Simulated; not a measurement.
TeO2 (P4₁2₁2, No. 92)

All values below come from PBEsol (plane waves, PAW).

Settings: plane-wave cutoff 520 eV, 8×8×6 k mesh (along the axes of the cell as run), Fermi–Dirac smearing 0.01 eV, scalar-relativistic PAW data made under PBE.

Cell (relaxed at this level):

```
O2Te
1.0
    4.83823     0.00000     0.00000
    0.00000     4.83823     0.00000
    0.00000     0.00000     7.46964
Te O
4 8
Cartesian
  0.10065   0.10065   0.00000
  2.31847   2.51976   1.86741
  4.73758   4.73758   3.73482
  2.51976   2.31847   5.60223
  0.68530   1.21155   1.43914
  1.20757   3.10442   3.30655
  4.15293   3.62668   5.17396
  3.63066   1.73381   7.04137
  3.10442   1.20757   4.16309
  3.62668   4.15293   2.29568
  1.73381   3.63066   0.42827
  1.21155   0.68530   6.03050
```

* **band gap**: 2.87 eV
* **smallest direct gap on the k points sampled**: 2.97 eV
* **direct gap at Γ**: 3.49 eV

Spin–orbit coupling is not included.

Computed values are for the static lattice.

Cost on a shared machine: very roughly 6 core-minutes.

The program is an electronic-structure code.
